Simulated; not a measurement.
CsI (Pm-3m): ε∞ = 3.710, static ε₀ = 7.005, effective LO energy 11.7 meV, electron mass 0.281 mₑ (band masses from PBEsol with spin-orbit coupling, rigid bands run with cell and atoms relaxed with PBEsol; dielectric constants and zone-centre modes from LDA on its own relaxed cell).

Work out the Fröhlich coupling α = (1/ε∞ − 1/ε₀) √(m Ry/ħω_LO) and what it means for transport at 300 K.

1/ε∞ − 1/ε₀ = 0.127 and √(m × 13.606 eV/ħω) = 18.1, so α = 2.30; in weak coupling the polaron mass is about m(1 + α/6). By Feynman's variational polaron with Hellwarth and Biaggio's mobility, the polar-phonon-limited mobility is 54 cm²/(V·s) at 300 K (66 at 200 K, 48 at 400 K).

Model: isotropic Fröhlich coupling of one parabolic band to one effective longitudinal optical (LO) phonon, from the dielectric constants and phonon modes at the zone centre, chosen so that α equals the sum over the polar modes. Acoustic, nonpolar, intervalley and impurity scattering are left out, and they lower the mobility further; with several valleys or bands the averaged mass is a rough stand-in. Semilocal functionals tend to overestimate ε∞, which makes α low and the mobility high.
